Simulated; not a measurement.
TiAl, response to strain

Base system: TiAl (space group P4/mmm, No. 123; a = 2.7662 Å, c = 4.0021 Å; relaxed with 0.1 eV smearing). Axes: x, y, z lie along a, b, c of the conventional cell.

Strains are applied to the cell and any free atomic positions relax; under biaxial strain the out-of-plane vector relaxes too.

Level of theory: LDA, PAW, 420 eV (no SOC).

Candidates:
(a) biaxial strain −2.00 %, plane normal [001], relaxed out of plane
(b) biaxial strain +2.00 %, plane normal [001], relaxed out of plane
(c) biaxial strain +1.00 %, plane normal [001], relaxed out of plane
(d) biaxial strain +2.50 %, plane normal [001], relaxed out of plane
(e) biaxial strain −2.50 %, plane normal [001], relaxed out of plane

### Question
Order them by out-of-plane strain, highest first.

### Answer
(e) biaxial strain −2.50 %, plane normal [001], relaxed out of plane (+2.69 %), (a) biaxial strain −2.00 %, plane normal [001], relaxed out of plane (+2.15 %), (c) biaxial strain +1.00 %, plane normal [001], relaxed out of plane (-1.14 %), (b) biaxial strain +2.00 %, plane normal [001], relaxed out of plane (-2.38 %), (d) biaxial strain +2.50 %, plane normal [001], relaxed out of plane (-3.01 %)

No phonon test of stability was made. All final runs are without spin polarisation.
